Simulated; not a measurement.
Output of an unnamed-code run (abridged):

```
WARN the atoms were moved onto the symmetric positions of the space group found under crystal.symmetry.tolerance 1.0e-5 (fractional …
WARN basis.ecutwfc = 420 eV, the default
WARN dft: RAYON_NUM_THREADS=1 ignored (pool sized by the plan → 1); use --threads N
Pseudopotentials: kind: paw
Pseudopotential: Ga, paw, valence charge 13
Pseudopotential: N, paw, valence charge 5
Crystal: 12 atoms, lattice volume = 131.243 Å³
Basis set: ecut = 420 eV, 2547 PW (Γ), exchange–correlation on 48×48×216 points (8 copies of the dense FFT grid, shifted against one another)
Bands: 66, of which v1, the nominal top of the filled ones, is band 54 counted from 1 (53 counted from 0)
Symmetry: 12 space group operations
Space group: P63mc (ITA 186), of the structure as read, at distance tolerance 5.1e-5 Å
k-points: 38 of 432 (time reversal used)
Initial density: superposition of atomic densities (chi_scale 0.1, normalization cell, long waves kept (reshape's long-wave potential 0.00 eV rms))
Initial wavefunctions: pseudopotential atomic-orbital guess
Eigensolver: davidson
Functional: x = pbe(κ = 0.804, μ = 0.2195149727645171), c = pbe(β = 0.06672455060314922)
SCF iter   1: F=—  HF=-25011.549981 eV  |F-HF|=—  |Δ(HF+E_count)|=         —  Δρ=1.18e-1  dr2=1.63e1  ethr=3.10e-3  ⟨swp⟩=5.5  Hψ=7937  notcnv=0
all-band conjugate gradients solve this SCF's bands
preconditioner: auto → Resta (q_TF=auto, 2.641 Å⁻¹)
SCF iter   2: F=—  HF=-25007.913069 eV  |F-HF|=—  |Δ(HF+E_count)|=    3.64e0  Δρ=5.57e-2  dr2=3.46e0  ethr=3.10e-3  ⟨swp⟩=2.1  Hψ=4900  notcnv=0  defer=241
SCF iter   3: F=—  HF=-25007.083011 eV  |F-HF|=—  |Δ(HF+E_count)|=   8.30e-1  Δρ=1.23e-2  dr2=1.43e-1  ethr=3.10e-3  ⟨swp⟩=2.0  Hψ=3166  notcnv=0  defer=241
SCF iter   4: F=—  HF=-25007.085625 eV  |F-HF|=—  |Δ(HF+E_count)|=   2.61e-3  Δρ=5.65e-3  dr2=2.31e-2  ethr=1.33e-4  ⟨swp⟩=2.3  Hψ=5345  notcnv=0  defer=241
SCF iter   5: F=—  HF=-25007.071051 eV  |F-HF|=—  |Δ(HF+E_count)|=   1.46e-2  Δρ=1.85e-3  dr2=3.58e-3  ethr=2.14e-5  ⟨swp⟩=2.0  Hψ=4300  notcnv=0  defer=241
SCF iter   6: F=—  HF=-25007.074268 eV  |F-HF|=—  |Δ(HF+E_count)|=   3.22e-3  Δρ=2.12e-4  dr2=3.78e-5  ethr=3.32e-6  ⟨swp⟩=2.0  Hψ=4261  notcnv=0  defer=241
SCF iter   7: F=—  HF=-25007.074293 eV  |F-HF|=—  |Δ(HF+E_count)|=   2.44e-5  Δρ=6.18e-5  dr2=4.34e-6  ethr=3.50e-8  ⟨swp⟩=2.0  Hψ=4226  notcnv=0  defer=241
SCF iter   8: F=—  HF=-25007.074301 eV  |F-HF|=—  |Δ(HF+E_count)|=   7.94e-6  Δρ=1.86e-5  dr2=3.15e-7  ethr=4.02e-9  ⟨swp⟩=2.0  Hψ=4245  notcnv=0  defer=241
SCF iter   9: F=—  HF=-25007.074301 eV  |F-HF|=—  |Δ(HF+E_count)|=   1.78e-7  Δρ=1.11e-5  dr2=8.92e-8  ethr=9.26e-11  ⟨swp⟩=11.8  Hψ=12289  notcnv=0
SCF iter  10: F=-25007.074301 eV  HF=-25007.074301 eV  |F-HF|=9.24e-9  |Δ(HF+E_count)|=   8.09e-8  Δρ=2.83e-6  dr2=1.03e-8  ethr=8.26e-11  ⟨swp⟩=4.2  Hψ=8819  notcnv=0
SCF 1 converged in 10 iterations: F = -25007.074301 eV  dr2 = 1.03e-8
SCF converged after 10 iterations
Free energy (F): -25007.074301 eV
Harris-Foulkes:  -25007.074301 eV  (|F-HF|=9.24e-9)
Internal energy: -25007.074301 eV  (E = F + TS)
E sigma→0 (E₀):  -25007.074301 eV
Fermi energy:    11.392464 eV
--- Per-component energies (eV) ---
  E_band       = 32.383147
  E_kinetic    = 1456.728361
  E_local      = -8278.954253  (includes V_loc(G=0)·N_el)
  E_nonlocal   = -327.456368
  E_hartree    = 5295.204423
  E_xc         = -738.093887
  E_vxc        = -791.217697  (∫ρ·V_xc dr)
  E_paw        = -12748.328927  (= ΣΔE_a)
  E_vpaw       = -2617.132257  (= ΣTr[D̂ρ^β])
  E_aug_tail   = 0.003970  (compensation charges beyond the density's cutoff)
  E_ewald      = -9666.177620
  E_smearing   = -0.000000  (= −TS)
  E_closure    = -0.000000  (closes the sum)
  Σ components = -25007.074301   (vs F -25007.074301, Δ=0.00e0)
--- Forces (eV/Å), atoms counted from 1 ---
  atom   1  Ga     0.00000000     0.00000000    -0.11407957
  atom   2  Ga     0.00000000    -0.00000000    -0.11407957
  atom   3  Ga     0.00000000     0.00000000    -0.05665241
  atom   4  Ga     0.00000000     0.00000000    -0.05665241
  atom   5  Ga     0.00000000     0.00000000     0.00906682
  atom   6  Ga     0.00000000    -0.00000000     0.00906682
  atom   7  N     -0.00000000     0.00000000     0.07927326
  atom   8  N      0.00000000    -0.00000000     0.07927326
  atom   9  N      0.00000000    -0.00000000     0.08777841
  atom  10  N      0.00000000     0.00000000     0.08777841
  atom  11  N      0.00000000     0.00000000    -0.00538648
  atom  12  N      0.00000000    -0.00000000    -0.00538648
  max |Σ_I F_I| component: 5.60e-8 eV/Å
--- Stress (GPa, compression-positive) ---
       15.105906      -0.000000       0.000000
       -0.000000      15.105906       0.000000
        0.000000       0.000000      13.853542
  P = ⅓ Tr σ = 14.6885 GPa (146.885 kbar)
  The stress holds the Pulay correction. Without it, at fixed plane waves, as pw.x and ABINIT print it: P = 14.3767 GPa
--- Band table (eV; the first three rows and the last of 38) ---
  k-point 0: bands = ["-5.9925", "-5.7017", "-5.6571", "-5.1558", "-5.1210", "-4.9553", "-3.1861", "-3.1861", "-3.1854", "-3.1755", "-3.1755", "-3.1334", "-3.1334", "-3.1254", "-3.1254", "-3.0884", "-3.0884", "-3.0851", "-3.0851", "-3.0826", [...]
  k-point 1: bands = ["-5.9546", "-5.8459", "-5.4835", "-5.2945", "-5.0314", "-4.9736", "-3.1838", "-3.1838", "-3.1786", "-3.1786", "-3.1756", "-3.1416", "-3.1308", "-3.1308", "-3.1269", "-3.1269", "-3.0877", "-3.0877", "-3.0861", "-3.0861", [...]
  k-point 2: bands = ["-5.9177", "-5.6382", "-5.5939", "-5.1213", "-5.0864", "-4.9332", "-3.1788", "-3.1747", "-3.1664", "-3.1637", "-3.1628", "-3.1265", "-3.1207", "-3.1197", "-3.1103", "-3.0843", "-3.0816", "-3.0729", "-3.0697", "-3.0619", [...]
  k-point 37: bands = ["-4.8284", "-4.8284", "-4.7703", "-4.7703", "-4.7585", "-4.7584", "-3.1156", "-3.1156", "-3.0610", "-3.0552", "-3.0181", "-3.0181", "-2.9725", "-2.9600", "-2.9600", "-2.9554", "-2.9345", "-2.9345", "-2.8892", "-2.8892", [...]
```

The structure:

```
CELL_PARAMETERS angstrom
      3.13745     0.00000     0.00000
     -1.56873     2.71712     0.00000
      0.00000     0.00000    15.39536
ATOMIC_POSITIONS crystal
  Ga 0.00000 0.00000 0.00000
  Ga 0.00000 0.00000 0.50000
  Ga 0.66667 0.33333 0.83325
  Ga 0.33333 0.66667 0.33325
  Ga 0.66667 0.33333 0.16650
  Ga 0.33333 0.66667 0.66650
  N  0.00000 0.00000 0.87460
  N  0.00000 0.00000 0.37460
  N  0.66667 0.33333 0.70785
  N  0.33333 0.66667 0.20785
  N  0.66667 0.33333 0.04150
  N  0.33333 0.66667 0.54150
```

Question: Reconstruct the input of this run.

Answer: Other spellings and defaults could give the same log, and not every line can be read from it. The input that was run (DFT, PBE, plane waves, PAW files):

Unnamed-code input:
```yaml
# GaN
crystal:
  lattice:
    - [3.13745400, 0.00000000, 0.00000000]
    - [-1.56872700, 2.71711500, 0.00000000]
    - [0.00000000, 0.00000000, 15.39535700]
  atoms:
    - { symbol: Ga, position: [0.00000000, 0.00000000, 0.00000000] }
    - { symbol: Ga, position: [0.00000000, 0.00000000, 0.50000000] }
    - { symbol: Ga, position: [0.66666700, 0.33333300, 0.83325000] }
    - { symbol: Ga, position: [0.33333300, 0.66666700, 0.33325000] }
    - { symbol: Ga, position: [0.66666700, 0.33333300, 0.16650000] }
    - { symbol: Ga, position: [0.33333300, 0.66666700, 0.66650000] }
    - { symbol: N, position: [0.00000000, 0.00000000, 0.87460000] }
    - { symbol: N, position: [0.00000000, 0.00000000, 0.37460000] }
    - { symbol: N, position: [0.66666700, 0.33333300, 0.70785000] }
    - { symbol: N, position: [0.33333300, 0.66666700, 0.20785000] }
    - { symbol: N, position: [0.66666700, 0.33333300, 0.04150000] }
    - { symbol: N, position: [0.33333300, 0.66666700, 0.54150000] }
kpoints:
  mp_grid: { grid: [12, 12, 3] }
hamiltonian:
  xc: pbe
  pseudopotentials: { paw: { folder: ./paw }, kind: paw }
scf:
  occupations: { method: gaussian, width: 0.2 }
output:
  forces: true
  eigenvalues: true
  stress: true
```

The starting cell was generated: these elements placed on a structure prototype, without a prior relaxation; it need not be a known phase or ordering of this composition. Its lattice was rescaled by a random factor within 2.5 % of one. With a pressure of about 15 GPa the cell is away from its equilibrium volume at this level. The unnamed code's pressure includes its estimate of the finite-basis (Pulay) stress.

The unnamed code is an electronic-structure program.
